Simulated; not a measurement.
V₃Ge in the A15 (Cr3Si type) structure (space group Pm-3n, No. 223; weakly magnetic (sensitive to the mesh))

Space group Pm-3n (No. 223); a = 4.738 Å, b = 4.738 Å, c = 4.738 Å, α = 90.00°, β = 90.00°, γ = 90.00°

```
atom  site  symmetry       x       y       z
----  ----  --------  ------  ------  ------
V       6c     -4m.2  0.0000  0.5000  0.2500
Ge      2a      m-3.  0.0000  0.0000  0.0000
```

Method: r2SCAN, PAW, 500 eV (scalar-relativistic without spin-orbit coupling), earlier PAW set. k-mesh 10×10×10 (Γ-centred); smearing 0.05 eV (Fermi–Dirac).

```yaml
volume_per_atom: 13.30 Å³
density: 7.04 g/cm³
band_gap: zero
magnetic_state: weakly magnetic (sensitive to the mesh)
total_energy: -3263.901 eV/atom (σ→0; compares only within this code and set-up)
```

The magnetic state is the one reached from the starting moments; the real material's order can differ, and small cells can't hold many antiferromagnetic ones. Stability against distortions was not tested.
